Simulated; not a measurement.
Cell and atoms of molten IGZO (In₁₄Ga₆Zn₆O₃₆): The frame is taken from the liquid, at a set temperature of 2100 K (mean kinetic temperature of the stretch 2073 K), run with the CHGNet potential and a short-range wall. O atoms were pushed apart under 1.9 Å during the dynamics, to hinder bonds among them. The volume is set by the preparation, not predicted. It is a model cell: composition and starting density were chosen by hand, and all elements were melted together. Levels lie close to the Fermi energy in this frame, and no moments were tried. The stretch lasted under a few ps.

```yaml
crystal:
  lattice:
    - [9.31105, 0.00000, 0.00000]
    - [0.00000, 9.31105, 0.00000]
    - [0.00000, 0.00000, 9.31105]
  atoms:
    - { symbol: In, position: [0.33197, 0.70019, 0.16090] }
    - { symbol: In, position: [0.27595, 0.38289, 0.46310] }
    - { symbol: In, position: [0.76078, 0.81483, 0.51053] }
    - { symbol: In, position: [0.19392, 0.03613, 0.39022] }
    - { symbol: In, position: [0.87396, 0.33402, 0.30334] }
    - { symbol: In, position: [0.55597, 0.09520, 0.40902] }
    - { symbol: In, position: [0.00658, 0.67768, 0.36281] }
    - { symbol: In, position: [0.84977, 0.12021, 0.89066] }
    - { symbol: In, position: [0.59658, 0.41713, 0.03878] }
    - { symbol: In, position: [0.21265, 0.95715, 0.99365] }
    - { symbol: In, position: [0.93519, 0.71948, 0.94678] }
    - { symbol: In, position: [0.23853, 0.52728, 0.89039] }
    - { symbol: In, position: [0.39819, 0.77277, 0.61491] }
    - { symbol: In, position: [0.59830, 0.26889, 0.68847] }
    - { symbol: Ga, position: [0.02280, 0.33413, 0.01900] }
    - { symbol: Ga, position: [0.90835, 0.44537, 0.61989] }
    - { symbol: Ga, position: [0.08088, 0.89814, 0.67311] }
    - { symbol: Ga, position: [0.69725, 0.72623, 0.17374] }
    - { symbol: Ga, position: [0.63807, 0.60795, 0.76531] }
    - { symbol: Ga, position: [0.21760, 0.20713, 0.74133] }
    - { symbol: Zn, position: [0.57203, 0.89098, 0.90009] }
    - { symbol: Zn, position: [0.59178, 0.54591, 0.41012] }
    - { symbol: Zn, position: [0.89453, 0.11068, 0.55668] }
    - { symbol: Zn, position: [0.89162, 0.95520, 0.19039] }
    - { symbol: Zn, position: [0.26537, 0.40610, 0.16900] }
    - { symbol: Zn, position: [0.59287, 0.07281, 0.10438] }
    - { symbol: O, position: [0.25362, 0.30369, 0.94207] }
    - { symbol: O, position: [0.01228, 0.42600, 0.46174] }
    - { symbol: O, position: [0.19980, 0.73033, 0.72604] }
    - { symbol: O, position: [0.61459, 0.09059, 0.83630] }
    - { symbol: O, position: [0.74745, 0.41589, 0.49258] }
    - { symbol: O, position: [0.81062, 0.31368, 0.03768] }
    - { symbol: O, position: [0.51141, 0.57889, 0.58199] }
    - { symbol: O, position: [0.22611, 0.24875, 0.29823] }
    - { symbol: O, position: [0.40841, 0.53420, 0.03304] }
    - { symbol: O, position: [0.22314, 0.55633, 0.32915] }
    - { symbol: O, position: [0.98391, 0.92816, 0.88567] }
    - { symbol: O, position: [0.03720, 0.13826, 0.01150] }
    - { symbol: O, position: [0.85022, 0.26884, 0.70140] }
    - { symbol: O, position: [0.45110, 0.71371, 0.83744] }
    - { symbol: O, position: [0.79535, 0.63518, 0.67053] }
    - { symbol: O, position: [0.53927, 0.58094, 0.21309] }
    - { symbol: O, position: [0.15533, 0.85249, 0.23705] }
    - { symbol: O, position: [0.74128, 0.96607, 0.01710] }
    - { symbol: O, position: [0.01524, 0.45072, 0.16646] }
    - { symbol: O, position: [0.27143, 0.00604, 0.74319] }
    - { symbol: O, position: [0.61782, 0.23076, 0.24518] }
    - { symbol: O, position: [0.37676, 0.90969, 0.42338] }
    - { symbol: O, position: [0.68074, 0.00399, 0.58678] }
    - { symbol: O, position: [0.17844, 0.40251, 0.68923] }
    - { symbol: O, position: [0.10807, 0.11542, 0.58895] }
    - { symbol: O, position: [0.76376, 0.63556, 0.38109] }
    - { symbol: O, position: [0.71975, 0.62758, 0.99266] }
    - { symbol: O, position: [0.41864, 0.95583, 0.10267] }
    - { symbol: O, position: [0.43542, 0.22159, 0.55517] }
    - { symbol: O, position: [0.16939, 0.71938, 0.01722] }
    - { symbol: O, position: [0.90833, 0.74581, 0.17520] }
    - { symbol: O, position: [0.56824, 0.43313, 0.82903] }
    - { symbol: O, position: [0.99434, 0.86208, 0.50274] }
    - { symbol: O, position: [0.72056, 0.95009, 0.30532] }
    - { symbol: O, position: [0.95468, 0.14290, 0.33542] }
    - { symbol: O, position: [0.01785, 0.50894, 0.86109] }
```

All values below come from PBE, scalar-relativistic without spin-orbit coupling (plane waves to 420 eV, PAW). Sampling: the zone centre alone; Fermi-Dirac width 0.1 eV; no spin polarisation. One k-point is coarse where levels lie close to the Fermi energy, as here: forces can move by some tenths of an eV/Å on a denser mesh.

Q: What static pressure (without the ions' kinetic part) does the frame have on this sampling and cutoff?

A: 40.2 kbar

Q: What forces act on the atoms?

A: 
```csv
atom,Fx,Fy,Fz
In1,0.64,2.00,2.87
In2,-1.15,0.70,2.73
In3,-0.39,0.52,0.15
In4,-0.86,0.15,-1.74
In5,-1.38,1.10,-0.75
In6,-0.40,-1.65,-0.08
In7,2.44,-2.18,-1.11
In8,-1.57,0.33,-0.30
In9,2.15,-0.75,2.22
In10,-0.28,0.47,-0.40
In11,0.65,-2.37,-0.13
In12,-0.03,1.30,-3.30
In13,-1.62,0.71,0.39
In14,1.47,-0.44,0.61
Ga15,-0.44,0.53,-2.01
Ga16,-0.39,0.71,1.97
Ga17,2.66,-0.17,3.25
Ga18,0.47,-0.64,0.92
Ga19,-3.69,-0.44,1.98
Ga20,0.58,0.36,0.46
Zn21,-1.13,-0.14,-0.41
Zn22,-0.65,-1.79,-0.64
Zn23,-0.16,0.70,-1.25
Zn24,0.97,1.85,0.36
Zn25,-0.44,-0.89,-0.46
Zn26,-0.52,1.12,0.72
O27,-0.56,-0.63,0.31
O28,1.65,1.49,-0.43
O29,-0.93,0.56,-1.57
O30,-0.30,1.23,-0.05
O31,-1.79,-2.42,-0.26
O32,-0.78,-0.55,-0.22
O33,-1.25,0.92,1.18
O34,1.03,-1.01,-0.23
O35,-2.83,-1.49,-0.54
O36,1.22,1.43,-0.38
O37,0.81,-1.55,-3.19
O38,0.98,-0.26,0.69
O39,-0.44,-1.20,0.65
O40,3.09,1.82,-0.92
O41,2.81,1.02,-0.25
O42,1.79,1.68,2.27
O43,-0.03,1.49,0.85
O44,0.69,-2.03,1.22
O45,0.82,1.15,1.15
O46,-0.06,-0.01,2.45
O47,-0.40,0.74,-0.91
O48,1.39,-0.01,1.08
O49,0.78,0.57,-0.01
O50,1.79,-1.25,-1.52
O51,-1.53,-0.37,-0.26
O52,2.14,2.58,-1.78
O53,0.06,1.03,-0.79
O54,-0.34,-1.00,-0.99
O55,-1.20,0.60,-0.63
O56,-0.33,0.18,-1.59
O57,-1.16,0.57,-0.86
O58,0.11,-0.60,-1.82
O59,-0.96,-0.44,-0.38
O60,-1.43,-1.95,0.19
O61,0.10,-3.37,0.73
O62,-1.86,-0.02,0.77
```
(forces in eV/Å)
